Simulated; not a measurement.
Subject: the formation energy of V_N in Cu3N (Pm-3m). Reaction: 8 Cu3N (Pm-3m) → cell A + 1/2 N2 (gas).

Cell A: a supercell of 32 sites of Cu3N (Pm-3m) with one empty N site amid 6 Cu; spin state with PBE: run without spin, k-point mesh 5×5×5.
```
CELL_PARAMETERS angstrom
      7.65413     0.00000     0.00000
      0.00000     7.65413     0.00000
      0.00000     0.00000     7.65413
ATOMIC_POSITIONS crystal
  Cu 0.00000 0.00000 0.25005
  Cu 0.25005 0.00000 0.00000
  Cu 0.00000 0.25005 0.00000
  N  0.00000 0.00000 0.00000
  Cu 0.00000 0.00000 0.74995
  Cu 0.25136 0.00000 0.50000
  Cu 0.00000 0.25136 0.50000
  N  0.00000 0.00000 0.50000
  Cu 0.00000 0.50000 0.25136
  Cu 0.25136 0.50000 0.00000
  Cu 0.00000 0.74995 0.00000
  N  0.00000 0.50000 0.00000
  Cu 0.00000 0.50000 0.74864
  Cu 0.26439 0.50000 0.50000
  Cu 0.00000 0.74864 0.50000
  N  0.00000 0.50000 0.50000
  Cu 0.50000 0.00000 0.25136
  Cu 0.74995 0.00000 0.00000
  Cu 0.50000 0.25136 0.00000
  N  0.50000 0.00000 0.00000
  Cu 0.50000 0.00000 0.74864
  Cu 0.74864 0.00000 0.50000
  Cu 0.50000 0.26439 0.50000
  N  0.50000 0.00000 0.50000
  Cu 0.50000 0.50000 0.26439
  Cu 0.74864 0.50000 0.00000
  Cu 0.50000 0.74864 0.00000
  N  0.50000 0.50000 0.00000
  Cu 0.50000 0.50000 0.73561
  Cu 0.73561 0.50000 0.50000
  Cu 0.50000 0.73561 0.50000
```

Reference: Cu3N (Pm-3m), 32 atoms in the cell, the relaxed perfect crystal repeated, atoms not moved again; spin state with PBE: run without spin, k-point mesh 5×5×5 on the run's own vectors.

Reference: an isolated N2 molecule (singlet) in a box of 11 × 11 × 13 Å.

All numbers come from an electronic-structure code, plane waves with PAW, its PAW set soft_1, cutoff 420 eV. The structures are at rest with PBE, within the held lattices. Neutral cells; Fermi-Dirac smearing of at most 0.10 eV in the solids, energies taken to zero width. Larger cells are relaxed from a start prepared with the learned potential CHGNet, on a coarser mesh till forces fall under 0.03 eV/Å, which some starts already meet. A dispersion term (D3(BJ), or D4 for r2SCAN) was computed beside these levels and is taken off wherever the name lacks it. Space groups of crystals are read within 0.01 Å. Static lattices, no vibrational contributions. Cells are local rest points, mostly with their start's symmetry. No Hubbard U is applied. No correction for cell size. Mesh and cell size may move defect energies by 0.1 eV or more. The value holds for the reservoirs listed; other chemical potentials shift it. Cell A has symmetry Pm-3m within 0.02 Å and got no random move, so less symmetric positions, which may lie lower, weren't tried.

What is the computed value (PBE)?

1.02 eV, for 8 Cu3N (Pm-3m) → cell A + 1/2 N2 (gas).
